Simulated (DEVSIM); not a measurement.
Structure: TiN/SiO2/p-Ge capacitor, at 400 K.

| layer (left to right) | material | thickness (nm) | Na (cm⁻³) |
|---|---|---|---|
| 1 | SiO2 | 11.0 | - |
| 2 | Ge | 360 | 2.7e18 |

Metal gate on the left, work function 4.7 eV. Fixed charge at the semiconductor interface -1.2e10 cm⁻² (in units of +e); interface traps 1.1e10 cm⁻² eV⁻¹, uniform in energy, neutral level at 0.3 of the gap above the valence band.

The device is made up for the run: typed textbook-type constants, with dimensions and the other settings drawn at random. Values at 300 K; Nc and Nv go as T^1.5, mobilities as T to minus their exponent, the gap by Varshni's rule with the affinity fixed.

| parameter | SiO2 | Ge |
|---|---|---|
| gap (eV) | 9 | 0.664 |
| affinity (eV) | 0.9 | 4 |
| permittivity | 3.9 | 16 |
| Nc (cm⁻³) | - | 1.04e19 |
| Nv (cm⁻³) | - | 6e18 |
| Varshni α (eV/K) | - | 0.000477 |
| Varshni β (K) | - | 235 |

Model (solved in DEVSIM): 1D Poisson equation in equilibrium, Boltzmann statistics, complete ionisation; no quantum confinement or tunnelling. Metal contacts follow the ideal Schottky-Mott rule: no Fermi-level pinning, no interface dipoles.

Tabulate band edges, carrier densities and field at 1.8 V on the gate.

Energies count from the Fermi level of the right contact; mesh points crowd at the junctions.

```tsv
x (μm)	Ec (eV)	Ev (eV)	n (cm⁻³)	p (cm⁻³)	field (V/cm)
0.000	2.000	-7.000	< 1e2	< 1e2	1300000
0.0009113	2.122	-6.878	< 1e2	< 1e2	1300000
0.002382	2.319	-6.681	< 1e2	< 1e2	1300000
0.004925	2.660	-6.340	< 1e2	< 1e2	1300000
0.008382	3.124	-5.876	< 1e2	< 1e2	1300000
0.009942	3.333	-5.667	< 1e2	< 1e2	1300000
0.01091	3.462	-5.537	< 1e2	< 1e2	1300000
0.01220	0.411	-0.213	1.1e14	1.9e16	290000
0.01432	0.466	-0.159	2.2e13	9.3e16	220000
0.01807	0.530	-0.094	3.4e12	6.0e17	120000
0.02493	0.573	-0.051	9.5e11	2.1e18	24000
0.04372	0.582	-0.042	7.5e11	2.7e18	97
0.07197	0.582	-0.042	7.5e11	2.7e18	≈ 0
0.1237	0.582	-0.042	7.5e11	2.7e18	≈ 0
0.2471	0.582	-0.042	7.5e11	2.7e18	≈ 0
0.3039	0.582	-0.042	7.5e11	2.7e18	≈ 0
0.3350	0.582	-0.042	7.5e11	2.7e18	≈ 0
0.3519	0.582	-0.042	7.5e11	2.7e18	≈ 0
0.3631	0.582	-0.042	7.5e11	2.7e18	≈ 0
0.3674	0.582	-0.042	7.5e11	2.7e18	≈ 0
0.3696	0.582	-0.042	7.5e11	2.7e18	≈ 0
0.3710	0.582	-0.042	7.5e11	2.7e18	≈ 0
```
